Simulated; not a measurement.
## Light atoms at a vacancy in hcp Os

Energies count from pure Os and from ½ H2, graphite, ½ N2, ½ O2 (triplet), ½ F2. The empty vacancy costs 3.06 eV.

All values below come from PBE, PAW (plane waves to 420 eV). Neutral supercells at the host's relaxed lattice constants (Os 48 sites, 4×4×4 shifted k-points), energies extrapolated to zero smearing, cell size and k-points not converged, no vibrational terms, no spin–orbit coupling. The fixed cell raises the energies of interstitial F in Os, interstitial N in Os, interstitial O in Os (neighbours pushed by over 0.15 Å), by an amount not measured here. For hcp Os the perfect cell wasn't shown at rest on the coarser mesh used for relaxing, though symmetry fixes its atoms; the effect on the energies wasn't measured. The defect cells aren't spin-polarised. The reference for O is spin-polarised. Semilocal functionals overbind O2, each by its own amount, which shifts its values for O. The zero-point energy of H, left out, is of the order of 0.1 eV and can turn the order of sites. Graphite stands without a dispersion term. The relaxations kept the symmetry of the starting sites, so a site may be a saddle.

```tsv
atom	interstitial site started at	solution energy (eV)	E_f, vacancy holding the atom (eV)	start in the vacancy	neighbours at the end (Å)
H	octahedral	0.85	3.11	off centre in the vacancy	Os 1.79, Os 1.82, Os 2.61, Os 2.62, Os 2.62, Os 2.63
C	octahedral	2.84	4.47	off centre in the vacancy	Os 2.00, Os 2.01, Os 2.01, Os 2.02, Os 2.21
N	tetrahedral	3.16	4.65	off centre in the vacancy	Os 2.01, Os 2.02, Os 2.03, Os 2.04, Os 2.11
O	tetrahedral	2.59	2.12	off centre in the vacancy	Os 2.00, Os 2.00, Os 2.00
F	tetrahedral	5.15	3.11	off centre in the vacancy	Os 2.21, Os 2.21, Os 2.60, Os 2.60, Os 2.63, Os 2.64
```

How strongly does the vacancy trap each atom against its interstitial site?

E_trap = E_f(vacancy) + E_solution − E_f(filled vacancy): F 5.10 eV; O 3.53 eV; N 1.57 eV; C 1.43 eV; H 0.80 eV. Each filled vacancy was relaxed from one start: a better start would raise E_trap, and a larger cell, which eases the interstitial site, would lower it.

With two H in the vacancy E_f is 3.18 eV. How tightly is the second bound?

3.11 + 0.85 − 3.18 = 0.78 eV, against 0.80 eV for the first. The two are equal within the error of the runs.

If one interstitial site in a million holds F at 900 K, what share of the trap sites is filled in local equilibrium (θ/(1−θ) scales with exp(E_trap/kT))?

θ/(1−θ) = 10^−6 × exp(5.10/0.0776) = 3.6 × 10^22, so θ is about 1. This counts one trap site a vacancy and one kind of interstitial site, and leaves out compounds of F with Os.
